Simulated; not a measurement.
Base system: GaN in the rock salt structure (space group Fm-3m, No. 225; a = 4.2195 Å; a model cell).

It is then changed as follows: cell and atoms relaxed at a pressure of 3 GPa.

Levels (PAW): PBEsol (420 eV, no spin-orbit coupling); PBEsol+SOC (420 eV, noncollinear with spin-orbit coupling).

The geometry is relaxed with PBEsol.

- PBEsol smallest direct gap = 2.96 eV
- PBEsol gap character = indirect, K–Γ (52 % along) → X
- PBEsol lowest conduction level above the VBM at special points = X 0.62 eV; Γ 2.41 eV; U 3.21 eV; K 3.21 eV
- PBEsol pressure = 3.00 GPa

### Question
What does PBEsol+SOC give at this geometry for the smallest direct gap, gap character, lowest conduction level above the VBM at special points and pressure?

### Answer
The smallest direct gap shrinks by 0.017 eV (2.96 eV → 2.95 eV); the gap character is still indirect, K–Γ (52 % along) → X; the lowest conduction level above the VBM at special points stays X 0.62 eV; Γ 2.41 eV; U 3.21 eV; K 3.21 eV; the pressure stays essentially unchanged (3.00 GPa against 2.98 GPa).

Single points use the geometry relaxed with PBEsol. Differences between runs with and without spin-orbit coupling are approximate. Load acts through the strain it causes; cell and atoms are relaxed under it. No phonon test of stability was made. The base started in Pnma and relaxed to Fm-3m at this level. This is not the structure that GaN has at room temperature and ambient pressure.
